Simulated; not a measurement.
Alloy series in Se

The reference is Se (space group P3_121, No. 152; a = 4.535 Å, c = 5.041 Å; made of chains).

The other end (x = 1) is Te (space group P3_121, No. 152; made of chains): 35.12 Å³/atom, gap 0.23 eV.

Te replaces a fraction x of Se; each row is one arrangement (x, atoms in the cell, starting space group or random), fully relaxed.

Computed with PBE/PAW, without spin-orbit coupling.

| case | band gap | mixing energy |
|---|---|---|
| base | 1.04 eV | – |
| x(Te) = 0.333, 6 atoms, C2 (arrangement A) | 0.65 eV | -6 meV/atom |
| x(Te) = 0.5, 6 atoms, P1 | 0.59 eV | -6 meV/atom |
| x(Te) = 0.667, 6 atoms, P2 | 0.18 eV | +14 meV/atom |
| x(Te) = 0.667, 6 atoms, P1 | 0.39 eV | -3 meV/atom |

These are small ordered cells, not random alloys; other orderings at the same x differ. With Te present, leaving out spin-orbit coupling can change the band edges. No phonon test of stability was made. No dispersion term is included, though the crystal is made of layers, chains or molecules, so its spacings can come out too wide. A zero or small gap of Te and Te2Se can be the functional's error rather than a property of the material.
